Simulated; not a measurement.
Take ZrN in the rock salt structure (space group Fm-3m, No. 225; a = 4.595 Å) as the base. Axes: x, y, z lie along the cube axes.

Method: PBE (plane waves to 420 eV, PAW, scalar-relativistic without spin-orbit coupling), earlier PAW set.

Base values:

| Item | Value |
|---|---|
| Shortest interatomic distance | 2.298 Å |
| Band gap | zero |

Perturbation: a free-standing slab of 4 layers (8 atoms, 2 a layer) is cut normal to the z axis, with 15 Å of vacuum and the in-plane cell held at bulk.

What happens to the excess energy per area of both faces?

The excess energy per area of both faces (slab less bulk energy over the cell's area: twice a surface energy) amounts to 2.8 J/m² (uncertain by up to 0.1 J/m²).

How does this affect the change of the spacing d12 from its bulk value of 2.298 Å?

The change of the spacing d12 from its bulk value of 2.298 Å comes out as -1.8 %.

Estimate the effect on the change of the spacing d23 from its bulk value of 2.298 Å.

The change of the spacing d23 from its bulk value of 2.298 Å comes out as +0.1 %.

Predict the new shortest interatomic distance.

The shortest interatomic distance drops by 0.1552 Å to 2.142 Å.

How does this affect the band gap?

The band gap remains zero.

The excess energy carries the mismatch between the slab's and the bulk's meshes. Whether these cells are dynamically stable was not tested. The final runs are not spin-polarised. An odd electron count without spin: ZrN.

The program is a code for electronic structure.
